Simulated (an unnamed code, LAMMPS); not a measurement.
**Ge well of 12 atomic layers along [001] in random Si0.3Ge0.7, interfaces graded over 4 layers**

Cell 17.02 × 17.02 × 51.61 Å, Si116Ge532, 648 atoms. Prepared with Tersoff's 1989 multicomponent potential (SiCGe.tersoff) (LAMMPS): minimisation of the atoms in this fixed cell, which the potential leaves under tension (pressure −3.0 GPa). 

The atoms were relaxed on in the same fixed cell with the unnamed code with PBE, support functions at accuracy medium on the grid of 370 eV. Basis: localised support functions (accuracy medium) on a full density matrix. k-points: zone centre alone; occupations: Fermi-Dirac, 0.010 eV; spin polarisation not allowed. Scalar-relativistic, no spin-orbit coupling.

**Question.** What does DFT change in the classical atomic positions at this fixed cell?

**Answer.** The energy falls by 0.5 meV an atom over 3 steps; atoms move by 0.025 Å root mean square, 0.06 Å at most.
```tsv
quantity	classical minimum	after DFT steps
4-fold atoms (%)	100.0	100.0
spread of bond angles (°)	0.9	1.1
```
